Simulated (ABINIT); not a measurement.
A self-consistent single point of TePb2Se (P1, 4 atoms in the cell) with ABINIT.

Method: LDA (PW92), norm-conserving pseudopotentials (PseudoDojo nc-sr-04 LDA standard) (plane waves; ABINIT 10.0.3).

The change in words: lattice scaled by 0.98. Reference geometry:
```xyz
4
Lattice="2.2471 1.2974 7.3350 -2.2471 1.2974 7.3350 0.0000 -2.5947 7.3350" Properties=species:S:1:pos:R:3 pbc="T T T"
Te    -0.0070    -0.0120    11.0053
Pb     0.0329     0.0158    16.3843
Pb    -0.0097    -0.0041     5.6113
Se    -0.0162     0.0003     0.0067
```

Reference input (self-consistent single point, DFT, LDA (PW92), plane waves, norm-conserving pseudopotentials (PseudoDojo nc-sr-04 LDA standard)): pseudos = [Te.upf, Pb.upf, Se.upf]; ecut = 43 Ha; ixc = 7; occopt = 1; ngkpt = 3 3 3; nshiftk = 1; shiftk = 0 0 0; potentials = PseudoDojo nc-sr-04 LDA standard; nband = 33; kptopt = 1; nstep = 60; toldfe = 1e-09 Ha. This run's input differs from it in these lines:

```diff
@@ -5,5 +5,5 @@
 rprim
-         2.2471000000    1.2973640000    7.3349970000
-        -2.2471000000    1.2973640000    7.3349970000
-         0.0000000000   -2.5947280000    7.3349970000
+         2.2021580000    1.2714170000    7.1882970000
+        -2.2021580000    1.2714170000    7.1882970000
+         0.0000000000   -2.5428330000    7.1882970000
 natom 4
```

The program printed (abridged):

```
--- !BeginCycle
solver: {iscf: 7, nstep: 60, nline: 4, wfoptalg: 0, }
tolerances: {toldfe: 1.00E-09, }
...

     iter   Etot(hartree)      deltaE(h)  residm     vres2
 ETOT  1  -362.09344740723    -3.621E+02 1.083E+00 9.095E+02
 ETOT  2  -366.27319836866    -4.180E+00 2.636E-02 2.054E+03
 ETOT  3  -366.31874650173    -4.555E-02 4.376E-03 3.023E+02
 ETOT  4  -366.32705659064    -8.310E-03 1.895E-03 2.960E+01
 ETOT  5  -366.32785334429    -7.968E-04 1.840E-03 3.235E-01
   [... 3 lines left out ...]
 ETOT  9  -366.32786254945    -2.116E-08 1.000E-03 6.804E-05
 ETOT 10  -366.32786255059    -1.145E-09 7.000E-04 2.330E-06
 ETOT 11  -366.32786255063    -4.263E-11 2.805E-04 9.140E-08
 ETOT 12  -366.32786255063     3.467E-12 2.166E-04 4.511E-09
 At SCF step   12, etot is converged :
  for the second time, diff in etot=  3.467E-12 < toldfe=  1.000E-09

 Cartesian components of stress tensor (hartree/bohr^3)
  sigma(1 1)=  8.59557249E-06  sigma(3 2)= -6.54519021E-07
  sigma(2 2)=  1.00759303E-05  sigma(3 1)= -1.22138016E-06
  sigma(3 3)=  3.99515611E-05  sigma(2 1)= -1.41950818E-06

 ----iterations are completed or convergence reached----

 reduced coordinates (array xred) for    4 atoms
       0.497033000000      0.500136000000      0.503212000000
       0.753909000000      0.739282000000      0.740520000000
       0.252316000000      0.256633000000      0.256054000000
       0.996743000000      0.003950000000      0.000215000000
 cartesian forces (eV/Angstrom) at end:
    1     -0.00696735793858     0.03659989259894     0.02001152205543
   [... lines left out ...]
 Fermi (or HOMO) energy (eV) =   4.31377   Average Vxc (eV)= -10.39080
   [... lines left out ...]
total_energy        : -3.66327862550630E+02
total_energy_eV     : -9.96828808647852E+03
band_energy         : -3.74303733900082E+01
...

-Cartesian components of stress tensor (GPa)         [Pressure= -5.7492E-01 GPa]
- sigma(1 1)=  2.52890431E-01  sigma(3 2)= -1.92566112E-02
- sigma(2 2)=  2.96444054E-01  sigma(3 1)= -3.59342390E-02
- sigma(3 3)=  1.17541531E+00  sigma(2 1)= -4.17633656E-02

 Calculation completed.
```

The run converged in 12 iterations. Against the reference run the free energy goes down by 23.4 meV/atom, the pressure goes from -3.26 to -0.57 GPa, the largest force goes from 0.063 to 0.075 eV/Å and the gap on the mesh goes from 0.575 to 0.434 eV.

The starting cell comes from a database of computed structures (which also holds hypothetical and non-ambient phases and stackings), without a prior relaxation at this level. Its atoms were displaced at random from the sites of space group no. 166. For this run, on top of that: lattice scaled by 0.98. Spin-orbit coupling is off.

Cost on one core of a shared machine: roughly 10 min.
